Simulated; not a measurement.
Start of a relaxation of bcc Mo (1 1 0) on zinc-blende GaAs (1 1 0) (film strained to the substrate, faces as cut), prepared with a machine-learned potential:

```xyz
62
Lattice="8.1256 0.0000 -0.0239 0.0000 5.7457 -0.0324 0.9333 1.2726 26.7950" Properties=species:S:1:pos:R:3 pbc="T T T"
As     0.7720     3.6349     0.5955
As     5.6877     4.8065     0.6317
As     7.1293     1.2395     2.9362
As     2.9845     1.1439     2.8219
As     5.0100     4.1397     4.9541
As     0.9857     4.2138     4.7892
As     2.9989     1.3772     6.9116
As     7.1043     1.3831     6.9664
As     0.9929     4.2924     8.9432
As     5.0747     4.2626     8.9479
As     7.1245     1.3998    11.0813
As     3.0652     1.3785    10.9668
As     5.1003     4.2345    12.9262
As     1.0423     4.2007    13.0076
As     3.2288     1.5416    15.2411
As     7.0708     2.6553    15.7458
Ga     5.0634     5.5711     2.9935
Ga     0.9379     5.4354     2.5976
Ga     6.0806     1.9808     0.7636
Ga     3.2580     2.5753     0.7422
Ga     0.9789     5.6483     6.8427
Ga     5.0544     5.7102     6.9288
Ga     2.9760     2.7097     4.7941
Ga     7.0735     2.7624     4.8680
Ga     5.1047     5.7073    10.9624
Ga     1.0441     5.6923    11.0293
Ga     7.1110     2.8131     9.0045
Ga     3.0087     2.8400     8.9452
Ga     1.4220     5.1206    15.2822
Ga     4.9449     5.3747    15.1077
Ga     3.0856     2.7710    13.0056
Ga     7.1203     2.7488    13.1867
Mo     8.5319     3.9079    17.3845
Mo     5.7706     4.4584    17.3431
Mo     8.3614     0.9393    17.2697
Mo     5.2948     1.5474    17.0990
Mo     2.8906     2.9264    17.3209
Mo     3.0235     5.6443    17.2667
Mo     7.0175     5.6851    19.2395
Mo     4.3254     6.5953    19.3300
Mo     7.0017     2.7259    19.2351
Mo     4.3557     3.6953    19.3422
Mo     1.6486     4.7664    19.4261
Mo     1.5979     1.8286    19.3350
Mo     5.7147     1.8370    21.4275
Mo     2.9655     2.7904    21.4487
Mo     5.7209     4.6996    21.4181
Mo     3.0042     5.6931    21.4602
Mo     8.3636     6.6510    21.3855
Mo     8.3514     3.7581    21.3800
Mo     4.3310     3.7534    23.5143
Mo     1.6189     4.7724    23.4924
Mo     4.3774     6.6879    23.5184
Mo     1.5889     1.8599    23.5495
Mo     7.0436     2.7926    23.5622
Mo     7.0643     5.7215    23.5305
Mo     3.0410     5.7388    25.4542
Mo     8.4163     6.6678    25.6918
Mo     2.8658     2.9123    25.5314
Mo     8.4354     3.8322    25.4787
Mo     5.6642     4.7419    25.5234
Mo     5.6397     1.9543    25.6590
```

Level of theory: PBE (plane waves to 420 eV, PAW). No spin–orbit coupling; the runs are not spin-polarised. Its k-point mesh 3×5×1, Fermi–Dirac width 0.05 eV.

Held fixed: cell quantities a, b, gamma; free forces relaxed under 0.04 eV/Å.

Q: What does it relax into, and how much energy is released?

A: The energy falls by 1.581 eV, and the end has space group P1.

```xyz
62
Lattice="8.1252 -0.0003 -0.0802 0.0000 5.7457 -0.0329 0.7484 1.2719 27.0830" Properties=species:S:1:pos:R:3 pbc="T T T"
As     0.6154     3.9886     0.7422
As     5.5788     4.9835     0.7098
As     6.9502     1.3420     3.0321
As     2.8801     1.2800     2.8684
As     4.8974     4.1179     4.9859
As     0.8987     4.2213     4.9675
As     2.9165     1.3201     7.0268
As     6.9867     1.3127     6.9996
As     0.8929     4.2010     9.0547
As     4.9926     4.2000     9.0174
As     7.0217     1.3446    11.1198
As     2.9549     1.3157    11.0241
As     4.9747     4.2353    13.0283
As     1.0290     4.2103    13.0793
As     3.5540     1.7090    15.3456
As     7.2189     2.3227    15.5102
Ga     4.9528     5.6628     3.0766
Ga     0.7902     5.5405     2.8155
Ga     6.3211     1.9150     0.7175
Ga     3.3986     2.4733     0.7386
Ga     0.8951     5.6326     7.0166
Ga     4.9445     5.6267     6.9734
Ga     2.8562     2.6884     4.9491
Ga     7.0002     2.8157     5.0122
Ga     4.9841     5.6738    11.0137
Ga     0.9306     5.6575    11.0660
Ga     7.0072     2.7400     9.0407
Ga     2.9416     2.8006     9.0282
Ga     1.0950     4.9920    15.4075
Ga     4.2692     4.9844    15.2702
Ga     3.0218     2.7131    13.0423
Ga     7.0666     2.8817    13.0930
Mo     8.2028     3.7255    17.3936
Mo     5.6304     4.6871    17.4432
Mo     8.2492     0.8396    17.3513
Mo     5.4470     1.7334    17.2618
Mo     2.7707     2.9194    17.3896
Mo     2.7714     5.7192    17.3434
Mo     6.8968     5.7080    19.4331
Mo     4.1610     6.6433    19.4482
Mo     6.8927     2.7583    19.4825
Mo     4.2166     3.7507    19.4362
Mo     1.4881     4.7512    19.5441
Mo     1.4787     1.8609    19.5093
Mo     5.5569     1.8595    21.6299
Mo     2.8479     2.8347    21.6343
Mo     5.5729     4.7223    21.6070
Mo     2.8883     5.6941    21.5875
Mo     8.2656     6.6481    21.5734
Mo     8.2592     3.7876    21.5725
Mo     4.1972     3.7831    23.7464
Mo     1.5636     4.8157    23.7840
Mo     4.2794     6.6517    23.7438
Mo     1.5214     1.8503    23.7638
Mo     6.9557     2.8427    23.7523
Mo     6.9410     5.7103    23.7581
Mo     2.9171     5.7562    25.8697
Mo     8.2333     6.7163    25.9071
Mo     2.8234     2.7255    25.7927
Mo     8.4620     3.8018    25.7502
Mo     5.5862     4.7526    25.9054
Mo     5.5350     1.9621    25.8484
```
